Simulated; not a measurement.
## Response to strain in TiC

The reference is TiC in the rock salt structure (space group Fm-3m, No. 225; relaxed with 0.1 eV smearing).

```yaml
crystal:
  lattice:
    - [0.00000, 2.16392, 2.16392]
    - [2.16392, 0.00000, 2.16392]
    - [2.16392, 2.16392, 0.00000]
  atoms:
    - { symbol: Ti, position: [0.00000, 0.00000, 0.00000] }
    - { symbol: C, position: [0.50000, 0.50000, 0.50000] }
```

Cartesian axes are those of the cell as printed.

Strains are applied to the cell and any free atomic positions relax; under biaxial strain the out-of-plane vector relaxes too.

Level of theory: r2SCAN, PAW, 500 eV (no SOC).

Candidates:
(a) biaxial strain +0.42 %, plane normal [111], relaxed out of plane
(b) biaxial strain +2.08 %, plane normal [111], relaxed out of plane
(c) biaxial strain +2.50 %, plane normal [111], relaxed out of plane

Question: Order them by out-of-plane strain, highest first.

Answer: (a) biaxial strain +0.42 %, plane normal [111], relaxed out of plane (-0.22 %), (b) biaxial strain +2.08 %, plane normal [111], relaxed out of plane (-1.10 %), (c) biaxial strain +2.50 %, plane normal [111], relaxed out of plane (-1.33 %)

Stability against distortions was not tested. The final runs are not spin-polarised.
